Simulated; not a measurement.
The parent structure is WC (space group P-6m2, No. 187; a = 2.8987 Å, c = 2.8280 Å).

Method: DFT with PBEsol, PAW potentials and a 420 eV plane-wave cutoff, no SOC, earlier PAW set.

For the base:

Lattice parameter a: 2.899 Å
c/a ratio: 0.976

It is then changed as follows: full substitution C → Ir, then cell and atoms are relaxed.

Tabulated Pauling electronegativity and covalent radius: C 2.55, 0.76 Å; Ir 2.20, 1.41 Å.

Q: What happens to the lattice parameter a and c/a ratio?

A: The lattice parameter a goes up by 0.984 Å, from 2.899 Å to 3.883 Å; the c/a ratio drops by 0.2793 (0.976 → 0.696).

No phonon test of stability was made. For IrW in this form, whether it has been made was not checked. The final runs are not spin-polarised. An odd electron count without spin: IrW. IrW changed shape or symmetry markedly on relaxing and may have left the parent's structure type.
